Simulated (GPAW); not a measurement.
Worked example: self-consistent single point of CaGaN (P4/nmm, 6 atoms in the cell) in GPAW.

Method: LDA (Perdew-Wang 92), GPAW PAW datasets LDA (gpaw-data 1.0.1) (plane waves; GPAW).

The change in words: lattice scaled by 0.98. Reference geometry:
```
CaGaN
1.0
    3.57006     0.00000     0.00000
    0.00000     3.57006     0.00000
    0.00000     0.00000     7.51493
Ca Ga N
2 2 2
Direct
  0.50000   0.00000   0.64921
  0.00000   0.50000   0.35079
  0.00000   0.50000   0.91869
  0.50000   0.00000   0.08131
  0.00000   0.50000   0.67284
  0.50000   0.00000   0.32716
```

Reference input (self-consistent single point, DFT LDA (Perdew-Wang 92), plane waves, GPAW PAW datasets LDA (gpaw-data 1.0.1)): mode = pw; ecut = 950 eV; xc = LDA; kpts = 8 8 4; mesh shift (steps) = 0 0 0; occupations.name = methfessel-paxton; occupations.width = 0.136 eV; occupations.order = 0; nbands = -14; convergence.density = 1e-05 e/electron; symmetry.symmorphic = false; symmetry.tolerance = 0.0005. This run's input differs from it in these lines:

```diff
@@ -5,5 +5,5 @@
 atoms = Atoms(['Ca', 'Ca', 'Ga', 'Ga', 'N', 'N'],
-              cell=[[3.570060, 0.000000, 0.000000],
-                    [0.000000, 3.570060, 0.000000],
-                    [0.000000, 0.000000, 7.514930]],
+              cell=[[3.498659, 0.000000, 0.000000],
+                    [0.000000, 3.498659, 0.000000],
+                    [0.000000, 0.000000, 7.364631]],
               scaled_positions=[[0.500000, 0.000000, 0.649210],
```

Log, with long lists cut:

```
     iter     time        total  log10-change:
                         energy   eigst   dens
iter:   1 --:--:--   -39.949512
iter:   2 --:--:--   -38.295365   -0.90  -0.84
iter:   3 --:--:--   -35.185430   -1.04  -0.91
iter:   4 --:--:--   -35.183353   -2.49  -1.25
iter:   5 --:--:--   -35.153899   -2.08  -1.28
iter:   6 --:--:--   -35.080247   -2.90  -1.76
iter:   7 --:--:--   -35.070766   -2.57  -1.96
iter:   8 --:--:--   -35.057615   -3.47  -2.18
iter:   9 --:--:--   -35.057925c  -3.14  -2.41
iter:  10 --:--:--   -35.053010c  -3.68  -2.40
iter:  11 --:--:--   -35.052989c  -5.28  -3.11
iter:  12 --:--:--   -35.052905c  -6.06  -3.17
iter:  13 --:--:--   -35.052910c  -5.69  -3.23
iter:  14 --:--:--   -35.052909c  -6.27  -3.25
iter:  15 --:--:--   -35.052897c  -6.54  -3.28
iter:  16 --:--:--   -35.052883c  -6.19  -3.32
iter:  17 --:--:--   -35.052878c  -6.54  -3.85
iter:  18 --:--:--   -35.052878c  -7.61c -4.25
iter:  19 --:--:--   -35.052878c  -8.42c -4.49
iter:  20 --:--:--   -35.052878c  -8.11c -4.61
iter:  21 --:--:--   -35.052878c  -8.58c -4.82
iter:  22 --:--:--   -35.052878c  -8.65c -4.86
iter:  23 --:--:--   -35.052878c  -9.35c -5.08c
Converged after 23 iterations.

Dipole moment: (0.000000, 0.000000, -0.000000) |e|*Ang

Energy contributions relative to reference atoms: (reference = -145490.686802)

Kinetic:        +70.729940
Potential:      -56.058866
External:        +0.000000
XC:             -48.580555
Entropy (-ST):   -0.006723
Local:           -1.140035
SIC:             +0.000000
--------------------------
Free energy:    -35.056240
Extrapolated:   -35.052878

Showing only first 2 kpts
 Kpt  Band  Eigenvalues  Occupancy
  0    16      5.66004    2.00000
  0    17      8.42591    0.00000
  0    18      8.71349    0.00000
  0    19      8.71349    0.00000

  1    16      5.63683    2.00000
  1    17      8.46346    0.00000
  1    18      8.61441    0.00000
  1    19      8.96382    0.00000

Fermi level: 6.45300

No gap
   [... lines left out ...]
  0 Ca    0.00000    0.00000   -0.02572
  1 Ca   -0.00000    0.00000    0.02572
  2 Ga    0.00000    0.00000    1.40733
  3 Ga    0.00000    0.00000   -1.40733
  4 N     0.00000    0.00000   -1.48300
  5 N    -0.00000    0.00000    1.48300

Stress tensor:
    -0.000175     0.000000    -0.000000
     0.000000    -0.000175     0.000000
    -0.000000     0.000000    -0.061056
Stress (GPa, Voigt): [-0.028  -0.028  -9.7823  0.     -0.      0.    ]
```

The run converged in 23 iterations. GPAW prints stress with tension positive. Against the reference run the free energy is nearly the same (within 1 meV/atom) and the largest force goes from 0.814 to 1.483 eV/Å.

The Ga dataset used here has 3 valence electrons and keeps the 3d shell frozen in the core, which can affect the forces along the short Ga–N bonds.

The starting cell comes from a database of computed structures (which also holds hypothetical and non-ambient phases and stackings), without a prior relaxation at this level. For this run, on top of that: lattice scaled by 0.98. Forces in this geometry exceed 1 eV/Å. The run gives no clean gap (levels at the Fermi energy touch, overlap or are partly filled at this smearing), which alone does not show that the compound is a metal.

Cost on one core of a shared machine: roughly 3 min.
